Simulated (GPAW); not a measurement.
One base run on YGa6 (P1, 14 atoms in the cell) and variants with one or more settings moved

```xyz
14
Lattice="5.9239 0.0000 0.0000 0.0000 5.9239 0.0000 0.0000 0.0000 7.5135" Properties=species:S:1:pos:R:3 pbc="T T T"
Y      0.0696     2.9199    -0.0063
Y      2.9247    -0.0310     0.0288
Ga    -0.0332     0.0179     1.2113
Ga    -0.0316    -0.0027     6.2474
Ga     2.9155     2.8688     6.3312
Ga     2.9119     2.9462     1.2153
Ga     4.0982     1.1386     2.5853
Ga     4.8372     4.1119     2.5832
Ga     1.8530     4.7938     2.6835
Ga     1.1059     1.9112     2.5798
Ga     4.0033     4.8015     4.9240
Ga     4.8528     1.8953     4.8753
Ga     1.9840     1.1133     4.9108
Ga     1.0902     4.0968     4.9113
```

Base run A: PBEsol, GPAW PAW datasets PBEsol (made by gpaw-setup) in GPAW 25.7.0, self-consistent single point.

Its settings: mode = pw; ecut = 550 eV; xc = PBEsol; kpts = 3 3 2; mesh shift (steps) = 0 0 0; occupations.name = marzari-vanderbilt; occupations.width = 0.2 eV; nbands = -22; convergence.density = 1e-05 e/electron; symmetry.symmorphic = false; symmetry.tolerance = 0.0005; maxiter = 100.

The starting cell comes from a database of computed structures (which also holds hypothetical and non-ambient phases and stackings), without a prior relaxation at this level. Its atoms were displaced at random from the sites of space group no. 125. In the base run, forces exceed 1 eV/Å. Without a gap this mesh is coarse (it stands for a supercell whose shortest vector is 15 Å).

ΔF is the free energy per atom less that of run A. A dash stands where there is no value to compare (another energy zero or no entropy term, no result, no spin, no clean gap, or a mesh too coarse for one). Total energies depend on the potentials, the functional and any Hubbard or dispersion term, so they are compared only between runs that share all of them.

Run A gave: pressure (GPa) -0.18; largest force (eV/Å) 1.095; k-points 10.

Runs:
- B: occupations.width: 0.2 eV → 0.01 eV
- C: ecut: 550 eV → 630 eV
- D: nbands: -22 → -40; convergence.bands: default → -2; spin_orbit: default → non-self-consistent (soc_eigenstates); potentials: then spin-orbit coupling non-self-consistently [PBEsol, then spin-orbit coupling non-self-consistently]
- E: symmetry.symmorphic: false → default; symmetry.tolerance: 0.0005 → default; symmetry: default → off
- F: kpts: 3 3 2 → 2 2 2; occupations.width: 0.2 eV → 0.3 eV
- G: xc: PBEsol → vdW-DF2 (libvdwxc); potentials: GPAW PAW datasets PBE (gpaw-data 1.0.1) [vdW-DF2]
- H: eigensolver: default → rmm-diis
- I: convergence.density: 1e-05 e/electron → 1e-07 e/electron; convergence.energy: default → 5e-07 eV/electron; convergence.eigenstates: default → 4e-14
- J: mode: pw → lcao; ecut: 550 eV → default; nbands: -22 → default; h: default → 0.2 Å; basis: default → szp(dzp) [PBEsol, LCAO szp(dzp)]

Problem. What does run G change against A?

Solution. The pressure goes from -0.18 to 11.05 GPa and the largest force goes from 1.095 to 1.148 eV/Å.

Problem. What does run J change against A?

Solution. The free energy goes up by 170 meV/atom and the largest force goes from 1.095 to 1.206 eV/Å.

| run | ΔF (meV/atom) | pressure (GPa) | largest force (eV/Å) | k-points |
|---|---|---|---|---|
| A | 0.00 | -0.18 | 1.095 | 10 |
| B | -0.67 | -0.16 | 1.097 | 10 |
| C | -0.35 | -0.17 | 1.095 | 10 |
| D | – | – | – | 10 |
| E | 0.00 | -0.18 | 1.095 | 18 |
| F | 73.7 | 0.18 | 1.061 | 8 |
| G | – | 11.05 | 1.148 | 10 |
| H | 0.00 | -0.18 | 1.095 | 10 |
| I | 0.00 | -0.18 | 1.095 | 10 |
| J | 170.3 | – | 1.206 | 10 |
